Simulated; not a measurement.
# O on the unreconstructed (0001) surface of MoP (top plane P), one in a 1x1 cell, started at the site 'bridge P-P (span 3.2 Å)'

All values below come from PBE (plane waves to 420 eV, PAW).

Set-up: 8 atoms, 9.6 Å thick at the start under the adsorbate (thin: gaps and levels are the slab's own); mesh 10x10x1; 0.1 eV smearing; dipole correction on; 3 atoms held, the rest relaxed; held to the start's symmetry, so lower structures may exist; no spin, no spin-orbit, no U, no dispersion correction.

adsorption energy against ½ O2(g): -0.73 eV
work function of the top face: 5.05 eV
change of the work function: -0.50 eV
shift of the top vacuum level against the same slab when clean: -0.51 eV
energy released by relaxation: 0.15 eV
height of the binding atom over the top host atoms: 1.330 bohr
nearest host atoms of the binding atom (each atom of the cell once, at its nearest image): P at 1.79 Å, Mo at 2.45 Å, P at 4.24 Å
site at the end: bridge between two P (periodic images of one atom, both at 1.79 Å), with Mo farther off at 2.45 Å
largest move of a host atom: 0.06 Å
cost: roughly 60 core-seconds

More negative is more strongly bound.
